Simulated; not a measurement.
Functionals compared on the (100) surface of rutile RuO2 in its 1x1 cell (cut with top plane O, bottom plane O), outermost plane spacing 0.50 Å in the ideal cut (one of several cuts of this face), with 2 O a cell over the bulk's ratio, in the program (plane waves, PAW). The structure was relaxed with PBE; the other rows are single points on it. Cutoff 420 eV (500 eV for r2SCAN).

Set-up: 14 atoms, O10Ru4, 9.6 Å thick at the start (thin: gaps and levels are the slab's own); mesh 12x8x1; 0.1 eV smearing; dipole correction on; all atoms relaxed; start symmetry kept, larger cells not searched; no spin, no spin-orbit, no U. These notes are the PBE run's.

```json
[
 {"functional": "PBE", "work function of the top face (eV)": "6.92", "rough cost of the single point": "–"},
 {"functional": "LDA", "work function of the top face (eV)": "7.26", "rough cost of the single point": "around 80 core-seconds (rough)"},
 {"functional": "PBEsol", "work function of the top face (eV)": "6.95", "rough cost of the single point": "very roughly 80 core-seconds"},
 {"functional": "RPBE", "work function of the top face (eV)": "(withheld)", "rough cost of the single point": "about 80 core-seconds (a rough figure)"},
 {"functional": "r2SCAN", "work function of the top face (eV)": "7.17", "rough cost of the single point": "about 2.5 core-minutes (a rough figure)"}
]
```

Question: Complete the blanks.

Answer: 
- RPBE, work function of the top face (eV): 6.78

The program is an electronic-structure code.
